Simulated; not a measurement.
Starting structure for Cu on the 1x1 (0001) surface of hcp Sc, one in a 2x2 cell, started at the site 'hollow Sc-Sc-Sc'.

```
CELL_PARAMETERS angstrom
      6.63969     0.00000     0.00000
     -3.31984     5.75014     0.00000
      0.00000     0.00000    27.00000
ATOMIC_POSITIONS crystal
  Sc 0.33333 0.16667 0.35876
  Sc 0.33333 0.66667 0.35876
  Sc 0.83333 0.16667 0.35876
  Sc 0.83333 0.66667 0.35876
  Sc 0.16667 0.33333 0.45150
  Sc 0.16667 0.83333 0.45150
  Sc 0.66667 0.33333 0.45150
  Sc 0.66667 0.83333 0.45150
  Sc 0.33333 0.16667 0.54850
  Sc 0.33333 0.66667 0.54850
  Sc 0.83333 0.16667 0.54850
  Sc 0.83333 0.66667 0.54850
  Sc 0.16667 0.33333 0.64124
  Sc 0.16667 0.83333 0.64124
  Sc 0.66667 0.33333 0.64124
  Sc 0.66667 0.83333 0.64124
  Cu 0.00000 0.50000 0.73161
```

The numbers are results of PBE (plane waves to 420 eV, PAW), not measurements.

Slab: 17 atoms, 7.6 Å thick at the start under the adsorbate (thin: gaps and levels are the slab's own); k 5x5x1, smearing 0.1 eV, dipole-corrected; 8 atoms held, the rest relaxed; held to the start's symmetry, so lower structures may exist; no spin, no spin-orbit, no U, no dispersion correction. Held atoms (counted from 1): 1, 2, 3, 4, 5, 6, 7, 8.

Which atoms move most when this structure relaxes, how far, and what energy is gained?

the energy falls by 0.45 eV. At the end it is bonded to 3 Sc. In PBE it is, or lies within 0.03 eV of, the lowest of the starts that converged. Moves over a fifth of the largest (Å, atoms counted from 1):

```json
[
 {"atom": "Cu17", "Δx": "0.00", "Δy": "0.00", "Δz": "-0.52"}
]
```

Path of the relaxation:

| step | E − E_final (eV) | largest force component (eV/Å) |
|---|---|---|
| 1 | 0.449 | 1.281 |
| 2 | 0.172 | 0.966 |
| 3 | 0.087 | 0.653 |
| 4 | 0.042 | 0.583 |
| 5 | 0.005 | 0.189 |
| 6 | 0.000 | 0.049 |
| 7 | 0.000 | 0.002 |
